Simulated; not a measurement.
# A short convergence ladder for Br (Cm, 4 atoms in the cell)

```xyz
4
Lattice="2.2333 -3.3250 0.0000 2.2333 3.3250 0.0000 0.0000 0.0000 8.6938" Properties=species:S:1:pos:R:3 pbc="T T T"
Br     3.8457     0.0000     7.7788
Br     2.8541     0.0000     3.3819
Br     1.6124     0.0000     5.3119
Br     0.6209     0.0000     0.9650
```

Base method: PBE (plane waves, PAW).

Base settings: basis.ecutwfc = 30.9 Ry; kpoints.mp_grid.grid = 7 7 3; hamiltonian.xc = pbe; hamiltonian.pseudopotentials = {kind: paw} (the program's default PAW files); scf.occupations.method = fermi_dirac; scf.occupations.width = 0.0015 Ry.

**The width of Fermi-Dirac smearing**

The mesh stays at the base's, so the ladder's end is converged at best in this setting alone.

Only quantities that move along the ladder and can be compared are tabulated.

```csv
scf.occupations.width,free energy less the last step's (meV/atom),pressure (GPa),largest difference of a force vector from the last step's (eV/Å)
0.0735 Ry,-650.40,8.66,2.333
0.0367 Ry,-91.06,4.40,0.708
0.0147 Ry,-1.08,2.86,0.026
0.0073 Ry,0.00,2.81,0.000
```

Widest scf.occupations.width that holds the forces within 0.02 eV/Å: 0.0073 Ry, whose forces agree with those of the base run at 0.0015 Ry; the step before is off by 0.026 eV/Å.

Widest scf.occupations.width that holds the free energy within 5 meV/atom of the last step, with all finer ones: 0.0147 Ry; the step before is off by 91 meV/atom.

Widest scf.occupations.width that holds the pressure within 0.1 GPa of the last step, with all finer ones: 0.0147 Ry; the step before is off by 1.6 GPa.

On the base run: the starting cell has typed, rounded lattice constants, without a prior relaxation at this level. Its lattice was rescaled by up to half a per cent. One atom was moved a little off its site on purpose. In the base run, forces exceed 1 eV/Å. The program's pressure includes its estimate of the finite-basis (Pulay) stress.

Keys are those of the program.
